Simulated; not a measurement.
Take As in the A7 type structure (space group R-3m, No. 166; layered) as the base.

```cif
data_As6
_chemical_formula_sum 'As6'
_space_group_name_H-M_alt 'R-3m :H'
_space_group_IT_number 166
_space_group_name_Hall '-R 3 2"'
_cell_length_a 3.75906
_cell_length_b 3.75906
_cell_length_c 10.73486
_cell_angle_alpha 90.000
_cell_angle_beta 90.000
_cell_angle_gamma 120.000
loop_
_atom_site_label
_atom_site_type_symbol
_atom_site_symmetry_multiplicity
_atom_site_Wyckoff_symbol
_atom_site_fract_x
_atom_site_fract_y
_atom_site_fract_z
_atom_site_occupancy
As1 As 6 c 0.00000 0.00000 0.22595 1
```
(The calculation used a cell of 2 atoms; values per cell refer to that cell.)

Computed with r2SCAN+rVV10 (plane waves to 500 eV, PAW, no SOC), earlier PAW set.

Before the change:

| Item | Value |
|---|---|
| Magnetic state | not spin-polarised |
| Density | 5.68 g/cm³ |

Modification: full substitution As → Co, then cell and atoms are relaxed.

Question: What happens to the magnetic state and density?

Answer: The magnetic state changes from not spin-polarised to ferromagnetic; the density increases by 3.44 g/cm³ to 9.12 g/cm³.

The magnetic state is the one reached from the starting moments; the real material's order can differ, and small cells can't hold many antiferromagnetic ones. Stability against distortions was not tested. Co (to Fm-3m) changed shape or symmetry markedly on relaxing and may have left the parent's structure type. This is not the structure that Co has at room temperature and ambient pressure.

The program is a first-principles code.
